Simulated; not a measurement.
**MoSe2: carrier doping**

The parent structure is MoSe2 (space group P6_3/mmc, No. 194; layered, stacked along the Cartesian z axis).

```xyz
6
Lattice="3.3049 0.0000 0.0000 -1.6525 2.8621 0.0000 0.0000 0.0000 13.0914" Properties=species:S:1:pos:R:3 pbc="T T T"
Mo     0.0000     1.9081     3.2729
Mo     1.6525     0.9540     9.8186
Se     0.0000     1.9081     8.1616
Se     1.6525     0.9540     1.6159
Se     1.6525     0.9540     4.9298
Se     0.0000     1.9081    11.4755
```

Carriers are added at fixed cell with a uniform background; the Fermi–Dirac width is that of 300 K.

The values are results of DFT with r2SCAN+rVV10, PAW potentials and a 500 eV plane-wave cutoff, scalar-relativistic without spin-orbit coupling, earlier PAW set, not measurements.

Notes on the quantities. Fermi level from band edge: Fermi level relative to the doped band's edge (positive inside the band; to 0.05 eV).

```
case                      gap between the host's bands  Fermi level from band edge
------------------------  ----------------------------  --------------------------
undoped                                        0.99 eV                           –
electrons 2.0×10^21 cm⁻³                       0.97 eV                    +0.25 eV
electrons 3.0×10^21 cm⁻³                       0.96 eV                    +0.30 eV
electrons 5.0×10^21 cm⁻³                       0.95 eV                    +0.40 eV
holes 2.0×10^21 cm⁻³                           1.00 eV                    +0.45 eV
holes 3.0×10^21 cm⁻³                           1.01 eV                    +0.55 eV
holes 5.0×10^21 cm⁻³                           1.01 eV                    +0.65 eV
```

Carriers are added with a uniform compensating background; total energy and stress of such cells depend on the potential's zero and are not compared; many-body gap narrowing is missing at this level. Stability against distortions was not tested.
